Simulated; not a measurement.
**A computed series for C: thickness series**

Consider C in the diamond structure (space group Fd-3m, No. 227; a = 3.5603 Å). Axes: x, y, z lie along the cube axes.

Free-standing slabs (2 atom(s) a layer) normal to [110] with 15 Å of vacuum; in-plane cell held at bulk, atoms relaxed without spin polarisation.

All numbers come from r2SCAN (PAW, without spin-orbit coupling).

Candidates:
(a) 1 layer
(b) 7 layers
(c) 3 layers

Before the change:

| Quantity | Value |
|---|---|
| Shortest interatomic distance | 1.542 Å |

**Question.** Order them by shortest interatomic distance, highest first.

**Answer.** (c) 3 layers (1.438 Å), (b) 7 layers (1.429 Å), (a) 1 layer (1.259 Å)

The single layer does not stay diamond-like: its zigzag chains relax into separate straight chains of evenly spaced atoms, whose spacing is set by the held in-plane cell. The symmetry of the starting structure keeps that spacing even, so the alternation of short and long bonds to which carbon chains are prone (a Peierls distortion) could not appear. Whether these cells are dynamically stable was not tested.
